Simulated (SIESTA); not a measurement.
SIESTA run on C3N4 (R3m, 7 atoms in the cell): self-consistent single point.

Level of theory: LDA PW92, numerical atomic orbitals TZP, PseudoDojo LDA standard norm-conserving potentials (rewritten from UPF to PSML) (SIESTA).

The change in words: lattice scaled by 0.98. Reference geometry:
```
CELL_PARAMETERS angstrom
      2.42164     1.39813     3.61279
     -2.42164     1.39813     3.61279
      0.00000    -2.79627     3.61279
ATOMIC_POSITIONS crystal
  C  0.49006 0.49006 0.01933
  C  0.01933 0.49006 0.49006
  C  0.49006 0.01933 0.49006
  N  0.65970 0.17012 0.17012
  N  0.17012 0.65970 0.17012
  N  0.17012 0.17012 0.65970
  N  0.66560 0.66560 0.66560
```

Reference input (self-consistent single point, DFT, LDA PW92, numerical atomic orbitals TZP, PseudoDojo LDA standard norm-conserving potentials (rewritten from UPF to PSML)): XC.functional = LDA; XC.authors = PW92; potentials = PseudoDojo LDA standard; PAO.BasisSize = TZP; PAO.EnergyShift = 0.01 Ry; MeshCutoff = 400 Ry; kgrid.MonkhorstPack = 6 6 6; OccupationFunction = FD; ElectronicTemperature = 0.01 eV; MaxSCFIterations = 150; SCF.Mixer.Method = Pulay; SCF.Mixer.Weight = 0.2. This run's input differs from it in these lines:

```diff
@@ -12,5 +12,5 @@
 %block LatticeVectors
-     2.421639000    1.398134000    3.612790000
-    -2.421639000    1.398134000    3.612790000
-     0.000000000   -2.796268000    3.612790000
+     2.373206000    1.370171000    3.540534000
+    -2.373206000    1.370171000    3.540534000
+     0.000000000   -2.740343000    3.540534000
 %endblock LatticeVectors
```

The program printed (abridged):

```
        iscf     Eharris(eV)        E_KS(eV)     FreeEng(eV)     dDmax    Ef(eV) dHmax(eV)
   scf:    1    -1595.432136    -1613.076337    -1613.076337  1.889560 -4.633499  5.438048
   scf:    2    -1618.041720    -1616.020521    -1616.020521  0.051144 -4.452572  2.399795
   scf:    3    -1616.759683    -1616.556633    -1616.556633  0.039440 -4.293935  0.647352
   scf:    4    -1616.625684    -1616.598052    -1616.598052  0.025122 -4.148348  0.192417
   scf:    5    -1616.599622    -1616.601077    -1616.601077  0.008282 -4.115995  0.195120
   scf:    6    -1616.601002    -1616.603402    -1616.603402  0.005530 -4.093884  0.127935
   scf:    7    -1616.604544    -1616.604333    -1616.604333  0.002276 -4.105286  0.010812
   scf:    8    -1616.604327    -1616.604335    -1616.604335  0.000232 -4.104846  0.010098
   scf:    9    -1616.604340    -1616.604339    -1616.604339  0.000166 -4.105177  0.000248
   scf:   10    -1616.604339    -1616.604339    -1616.604339  0.000010 -4.105185  0.000157
SCF Convergence by DM+H criterion
max |DM_out - DM_in|         :     0.0000096938
max |H_out - H_in|      (eV) :     0.0001567557
SCF cycle converged after 10 iterations

Using DM_out to compute the final energy and forces

siesta: E_KS(eV) =            -1616.6043

siesta: E_KS - E_eggbox =     -1616.6043

siesta: Atomic forces (eV/Ang):
     1    0.000000    0.767534   -0.009994
     2   -0.664705   -0.383762   -0.009995
     3    0.664705   -0.383762   -0.009995
     4    0.729798    0.421342   -0.000824
     5   -0.729798    0.421342   -0.000824
     6   -0.000000   -0.842695   -0.000824
     7    0.000000   -0.000001    0.032960
   Tot    0.000000   -0.000001    0.000503
   Max    0.842695
   Res    0.430897    sqrt( Sum f_i^2 / 3N )
   Max    0.842695    constrained

   [... lines left out ...]
siesta: FreeEng =     -1616.604339
siesta: Cell volume =         69.076502 Ang**3
siesta:          23.09621463        -26.98898193  kBar
   [... lines left out ...]

              0.024

mulliken: Qtot =       32.000

Mulliken Atomic Populations:
Atom #   charge [q] valence [e]  Species
     1    -0.437263    4.437263  C
     2    -0.437263    4.437263  C
     3    -0.437263    4.437263  C
     4     0.279043    4.720957  N
     5     0.279043    4.720957  N
     6     0.279043    4.720957  N
     7     0.474659    4.525341  N
 Total    -0.000000
```

The run converged in 10 iterations. Against the reference run the free energy goes down by 19.9 meV/atom, the pressure goes from -11.95 to 2.31 GPa, the largest force goes from 0.348 to 0.843 eV/Å and the gap on the mesh goes from 1.301 to 1.223 eV.

The starting cell comes from a database of computed structures (which also holds hypothetical and non-ambient phases and stackings), without a prior relaxation at this level. Its lattice was rescaled by a random factor within 2.5 % of one. For this run, on top of that: lattice scaled by 0.98. Values carry the incompleteness of an atom-centred basis. The Mulliken charges have the wrong polarity (C negative, N positive), though nitrogen is the more electronegative: they depend strongly on how the overlapping orbitals of the basis share the electrons, and don't show the real charge transfer.
